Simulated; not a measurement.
Se on an anion site across 5 hosts. The numbers are results of PBE, PAW (plane waves to 420 eV), not measurements. Charged cells are image-corrected; levels hold to tenths of an eV, spin–orbit coupling is left out, only levels at least 0.1 eV inside the gap count (those within 0.2 eV of an edge may still be shallow), and each defect is the lowest state found from one start.

| host | site at the start | sites, k-points | gap (eV) | localised charge states | levels above the VBM (eV) |
|---|---|---|---|---|---|
| metastable zinc-blende GaN | the N site | 64, 2×2×2 shifted | 1.54 | +1 | none; +1 throughout |
| 4H silicon carbide | the C(k) site | 96, 2×2×2 shifted | 2.23 | +2 | none; +2 throughout |
| metastable zinc-blende AlN | the N site | 64, 2×2×2 shifted | 3.31 | +1 | none; +1 throughout |
| wurtzite GaN | the N site | 96, 2×2×2 shifted | 1.71 | +1 | none; +1 throughout |
| zinc-blende AlP | the P site | 64, 2×2×2 shifted | 1.63 | +1 | none; +1 throughout |

No host shows a level in the gap.
